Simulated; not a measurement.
Related cells compared by their band gap.

Cell A: LiB(CN)4 (F-43m), 10 atoms in the cell; this is a structure built by hand that this text hasn't matched to a measured one, k-point mesh 6×6×6 on the run's own vectors.
```xyz
10
Lattice="0.0000 5.5255 5.5255 5.5255 0.0000 5.5255 5.5255 5.5255 0.0000" Properties=species:S:1:pos:R:3 pbc="T T T"
B      0.0000     0.0000     0.0000
Li     8.2883     8.2883     8.2883
C      6.4424     6.4424    10.1342
N      7.1112     7.1112     9.4654
C     10.1342     6.4424     6.4424
N      9.4654     7.1112     7.1112
C      6.4424    10.1342     6.4424
N      7.1112     9.4654     7.1112
C     10.1342    10.1342    10.1342
N      9.4654     9.4654     9.4654
```

Cell B: LiB(CN)4 (P-43m), 10 atoms in the cell; this is a structure built by hand that this text hasn't matched to a measured one, k-point mesh 6×6×6 on the run's own vectors.
```
CELL_PARAMETERS angstrom
      5.54065     0.00000     0.00000
      0.00000     5.54065     0.00000
      0.00000     0.00000     5.54065
ATOMIC_POSITIONS crystal
  B  0.00000 0.00000 0.00000
  Li 0.50000 0.50000 0.50000
  C  0.16566 0.16566 0.16566
  N  0.28640 0.28640 0.28640
  C  0.16566 0.83434 0.83434
  N  0.28640 0.71360 0.71360
  C  0.83434 0.16566 0.83434
  N  0.71360 0.28640 0.71360
  C  0.83434 0.83434 0.16566
  N  0.71360 0.71360 0.28640
```

Plane-wave PAW calculations with the program, its default PAW set, cutoff 420 eV, 500 eV for r2SCAN. The structures are at rest with PBE; other levels are single points on them. HSE06 runs on coarser k-point meshes, which give the PBE gaps of the finer ones within 0.03 eV. Neutral cells; Fermi-Dirac smearing of at most 0.05 eV in the solids, energies taken to zero width. The lattices are those relaxed with PBE, so at other levels the solids can be strained, which adds to the spread. No structure search was made; lower ones may exist. A dispersion term ran beside these levels; it doesn't touch the electrons. Gaps are highest filled to lowest empty Kohn-Sham level on the run's k-point mesh, states of defects and surfaces included; edges off the mesh make the true gap smaller, and under 0.08 eV counts as none.

Question: Predict the band gap (eV) of each cell with r2SCAN.

Answer: 
| cell | r2SCAN |
|---|---|
| A | 7.08 (direct) |
| B | 6.80 (indirect) |

With r2SCAN the value of A exceeds that of B by 0.28 eV.

Question: Does the picture change with the functional?

Answer: 
| system | PBE | HSE06 |
|---|---|---|
| A | 6.61 (indirect) | 8.21 |
| B | 6.39 (indirect) | 7.94 |

With PBE the value of A exceeds that of B by 0.22 eV. With HSE06 the value of A exceeds that of B by 0.27 eV.
